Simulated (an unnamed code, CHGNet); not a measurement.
For an idealised AlB2-type YSi2 with every silicon site filled (the real AlB2-type silicide has silicon vacancies, so its cell differs), the machine-learned potential CHGNet 0.3.0 (trained on PBE and PBE+U data) gives:

| Quantity | Result |
|---|---|
| lattice parameter a | 4.086 Å |
| c axis length | 3.995 Å |

What does r²SCAN+rVV10 (unnamed code, PAW) give for the same quantities?


- lattice constant a: 4.061 Å (decreases by 0.6 %)
- lattice parameter c: 3.982 Å (drops by 0.3 %)

Changes are worked out from the printed values.

Unless a cell is named, each level is at its own relaxed cell (CHGNet 0.3.0 19.25, r²SCAN+rVV10 18.95 Å³/atom).

The crystal itself was run without spin with r²SCAN+rVV10; a magnetic state was not tried in these runs.

Caveats: the relaxation could not lower the start's symmetry, so the cell can be a saddle point above a distorted one (CHGNet 0.3.0, r²SCAN+rVV10). The unnamed code's density-functional and Hartree–Fock values are scalar-relativistic unless marked +SOC, with PAW data made under PBE.
